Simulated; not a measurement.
The starting structures come from a database of crystals and need not be the phases stable at ambient conditions.

By PBEsol, the system below comes out a metal.

```
Ga2Pt
1.0
    4.19727     0.00000     0.00000
    0.00000     4.19727     0.00000
    2.09864    -2.09864     2.96792
Ga Pt
2 1
Direct
  0.25000   0.25000   0.50000
  0.75000   0.75000   0.50000
  0.00000   0.00000   0.00000
```

Space group of this cell: Fm-3m. The cell is taken as given; by PBEsol its mean pressure is -1.0 GPa.

G/A is the ballistic conductance per area of the perfect crystal, from channels counted on a 22 × 22 k-mesh across the current. Changes in its last printed digit can be scatter of this mesh. The current runs along the normal of the first two printed vectors, the (001) plane. All runs by the program, plane waves and PAW, without spin-orbit coupling; the base is PBEsol.

```json
[
 {"run": "base", "mean pressure (GPa)": "-1.0", "G/A, both spins (10¹⁵ S/m²)": "0.94"},
 {"run": "all lengths scaled by 0.98", "mean pressure (GPa)": "8.0", "G/A, both spins (10¹⁵ S/m²)": "0.99"},
 {"run": "all lengths scaled by 1.02", "mean pressure (GPa)": "-7.2", "G/A, both spins (10¹⁵ S/m²)": "0.93"},
 {"run": "lengths across the current scaled by 0.98, ions clamped", "mean pressure (GPa)": "4.7", "G/A, both spins (10¹⁵ S/m²)": "0.97"},
 {"run": "lengths across the current scaled by 1.02, ions clamped", "mean pressure (GPa)": "-5.4", "G/A, both spins (10¹⁵ S/m²)": "…"},
 {"run": "lengths along the current scaled by 0.97, ions clamped", "mean pressure (GPa)": "3.2", "G/A, both spins (10¹⁵ S/m²)": "0.93"},
 {"run": "lengths along the current scaled by 1.03, ions clamped", "mean pressure (GPa)": "-4.5", "G/A, both spins (10¹⁵ S/m²)": "0.97"}
]
```

Q: What belongs in the gap, to within the scatter of the mesh?

A: 
- lengths across the current scaled by 1.02, ions clamped, G/A, both spins (10¹⁵ S/m²): 0.91
